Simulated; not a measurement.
Consider this model of amorphous Si24O48Ag2. The frame is taken from the quench, at a set temperature of 300 K (mean kinetic temperature of the stretch 311 K), run with the CHGNet potential and a short-range wall. O atoms were pushed apart under 1.9 Å during the dynamics, to hinder bonds among them. The volume is set by the preparation, not predicted. It is a model cell: composition and starting density were chosen by hand, and all elements were melted together. The stretch lasted under a few ps.

```
CELL_PARAMETERS angstrom
     10.39174     0.00000     0.00000
      0.00000    10.39174     0.00000
      0.00000     0.00000    10.39174
ATOMIC_POSITIONS crystal
  Si 0.99702 0.09810 0.91390
  Si 0.84959 0.93607 0.25554
  Si 0.31939 0.86762 0.41359
  Si 0.59922 0.91105 0.12659
  Si 0.63758 0.66193 0.24982
  Si 0.87604 0.82701 0.79191
  Si 0.21102 0.47697 0.72823
  Si 0.12212 0.05842 0.45237
  Si 0.58975 0.85859 0.84977
  Si 0.76484 0.31275 0.89984
  Si 0.40908 0.09409 0.53486
  Si 0.94959 0.52436 0.77527
  Si 0.94401 0.67753 0.27595
  Si 0.44125 0.57603 0.44065
  Si 0.46074 0.60685 0.75328
  Si 0.35358 0.38246 0.21009
  Si 0.22065 0.16894 0.73109
  Si 0.03140 0.14903 0.19234
  Si 0.62444 0.13363 0.70888
  Si 0.03887 0.52818 0.50763
  Si 0.83875 0.98778 0.53815
  Si 0.57103 0.48395 0.01425
  Si 0.07118 0.43129 0.23646
  Si 0.43184 0.09867 0.25874
  O  0.31570 0.07809 0.80346
  O  0.00885 0.65006 0.41836
  O  0.17181 0.90943 0.46458
  O  0.54994 0.53489 0.86654
  O  0.98898 0.55675 0.18079
  O  0.89979 0.08392 0.24953
  O  0.79242 0.92556 0.40486
  O  0.53081 0.86565 0.99386
  O  0.13712 0.11804 0.30807
  O  0.44117 0.43561 0.08869
  O  0.93811 0.95343 0.86857
  O  0.09145 0.48089 0.82885
  O  0.85160 0.87511 0.64740
  O  0.47286 0.56184 0.59724
  O  0.07358 0.16233 0.79390
  O  0.93156 0.48977 0.61599
  O  0.82950 0.44909 0.85047
  O  0.49732 0.75851 0.75793
  O  0.35971 0.71535 0.42381
  O  0.79223 0.66926 0.28959
  O  0.38736 0.43923 0.36441
  O  0.96797 0.82735 0.24002
  O  0.57954 0.59302 0.36868
  O  0.06102 0.41932 0.39788
  O  0.98030 0.06642 0.51891
  O  0.54799 0.05264 0.16714
  O  0.99125 0.29583 0.18764
  O  0.34644 0.96148 0.28743
  O  0.75347 0.91584 0.13556
  O  0.66983 0.35778 0.02038
  O  0.72918 0.09931 0.58718
  O  0.16389 0.54269 0.59525
  O  0.24033 0.13062 0.55867
  O  0.24783 0.32836 0.71228
  O  0.67301 0.25938 0.78346
  O  0.41573 0.93968 0.51622
  O  0.35738 0.22290 0.20047
  O  0.73531 0.80187 0.85749
  O  0.48749 0.18230 0.64088
  O  0.60391 0.00370 0.78396
  O  0.94263 0.68350 0.79079
  O  0.46579 0.15888 0.40003
  O  0.30653 0.57553 0.79843
  O  0.86499 0.19436 0.92875
  O  0.06297 0.08107 0.05534
  O  0.63076 0.58895 0.11157
  O  0.56455 0.79698 0.23253
  O  0.21036 0.42112 0.16850
  Ag 0.23181 0.89154 0.84294
  Ag 0.78058 0.32080 0.54327
```

All values below come from PBE, scalar-relativistic without spin-orbit coupling (plane waves to 420 eV, PAW). Sampling: the zone centre alone; Fermi-Dirac width 0.02 eV; no spin polarisation.

### Question
What static pressure (without the ions' kinetic part) does the frame have on this sampling and cutoff?

### Answer
-0.88 GPa

### Question
Which atoms bear the largest forces, and how large is the r.m.s. force component?

### Answer
O67 (3.04 eV/Å along [0.96, 0.24, -0.15]), O51 (3.03 eV/Å along [0.37, 0.93, 0.01]), Si5 (3.01 eV/Å along [0.84, 0.01, -0.54]), Si1 (2.93 eV/Å along [-0.91, -0.26, -0.33]), Si23 (2.71 eV/Å along [-0.84, -0.54, 0.02]), O47 (2.67 eV/Å along [-0.48, -0.43, 0.76]), O64 (2.41 eV/Å along [-0.21, -0.80, 0.56]), O44 (2.16 eV/Å along [-0.99, -0.02, -0.16]). The r.m.s. component is 0.84 eV/Å.
